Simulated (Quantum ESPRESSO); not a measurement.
# Several settings converged on a (111) slab of K2Se (cut from a parent of space group no. 225; 6 atoms in the cell)

```
K2Se
1.0
    5.45198     0.00000     0.00000
   -2.72599     4.72156     0.00000
    0.00000     0.00000    20.67728
K Se
4 2
Direct
  0.00000   0.00000   0.33854
  0.33333   0.66667   0.44618
  0.66667   0.33333   0.55382
  0.00000   0.00000   0.66146
  0.66667   0.33333   0.39236
  0.33333   0.66667   0.60764
```

Base method: PBEsol, GBRV 1.5 ultrasoft (PBESOL) pseudopotentials (plane waves; Quantum ESPRESSO).

Base settings: ecutwfc = 40 Ry; ecutrho = 200 Ry; occupations = smearing; smearing = fermi-dirac; degauss = 0.000734986 Ry; mixing_mode = local-TF; potentials = {K: k_pbesol_v1.4.uspp.F.UPF, Se: se_pbesol_v1.uspp.F.UPF}; K_POINTS = automatic 3 3 1 0 0 0; conv_thr = 1e-11 Ry; mixing_beta = 0.4.

The count of work is k-points × plane waves × bands × iterations; it is no time. Core times come from one kind of shared machine, to one figure; runs under 30 s give none.

**The vacuum**

The mesh stays at the base's, so the ladder's end is converged at best in this setting alone.

Only quantities that move along the ladder and can be compared are tabulated.

| vacuum between outermost atoms (Å) | free energy less the last step's (meV/atom) | largest difference of a force vector from the last step's (eV/Å) | gap on the mesh (eV) | count of work / last | core time / last (rough) |
|---|---|---|---|---|---|
| 3.0 | 51.39 | 0.520 | 1.725 | 0.16 | 0.2 |
| 5.0 | 3.09 | 0.018 | 1.659 | 0.19 | 0.3 |
| 14.0 | -0.03 | 0.000 | 1.937 | 0.35 | 0.4 |
| 30.0 | 0.00 | 0.000 | 1.944 | 1.0 | 1 |

Smallest vacuum between outermost atoms (Å) that holds the gap on the mesh within 0.02 eV of the last step, with all finer ones: 14.0, at 0.35 of the last step's count of work and about 0.4 of the last step's time; the step before is off by 0.28 eV.

Smallest vacuum between outermost atoms (Å) that holds the forces within 0.005 eV/Å of the last step, with all finer ones: 14.0, at 0.35 of the last step's count of work and about 0.4 of the last step's time; the step before is off by 0.018 eV/Å.

Smallest vacuum between outermost atoms (Å) that holds the free energy within 2 meV/atom of the last step, with all finer ones: 14.0, at 0.35 of the last step's count of work and about 0.4 of the last step's time; the step before is off by 3.1 meV/atom.

**The plane-wave cutoff**

Moved along: ecutrho.

The mesh stays at the base's, so the ladder's end is converged at best in this setting alone.

Only quantities that move along the ladder and can be compared are tabulated.

```csv
ecutwfc,free energy less the last step's (meV/atom),gap on the mesh (eV),count of work / last,core time / last (rough)
20 Ry,367.84,1.908,0.20,0.2
28 Ry,231.79,1.931,0.29,0.3
40 Ry,22.60,1.937,0.52,0.4
60 Ry,0.00,1.933,1.0,1
```

Coarsest ecutwfc that holds the free energy within 5 meV/atom: not settled: the last two steps still differ by 23 meV/atom, over half the tolerance, so the ladder does not show it.

Coarsest ecutwfc that holds the gap on the mesh within 0.01 eV of the last step, with all finer ones: 28 Ry, at 0.29 of the last step's count of work and about 0.3 of the last step's time; the step before is off by 0.024 eV.

**The depth of the slab**

On the (111) slab of K2Se (cut from a parent of space group no. 225; 3 atoms in the cell), and deeper slabs.

The mesh stays at the base's, so the ladder's end is converged at best in this setting alone.

Only quantities that move along the ladder and can be compared are tabulated.

```csv
atoms,gap on the mesh (eV),count of work / last,core time / last (rough)
3,1.869,0.26,0.5
6,1.937,0.40,0.4
9,1.950,1.0,1
```

Smallest size that holds the gap on the mesh within 0.05 eV of the last step, with all finer ones: 6, at 0.40 of the last step's count of work and about 0.4 of the last step's time; the step before is off by 0.081 eV.

On the base run: the starting cell comes from a database of computed structures (which also holds hypothetical and non-ambient phases and stackings), without a prior relaxation at this level. The slab is cut from that crystal, and its faces are unrelaxed. Its lattice was rescaled by up to half a per cent. Spin polarisation is off, though cut faces can carry moments; a gap of a slab can lie between surface states.
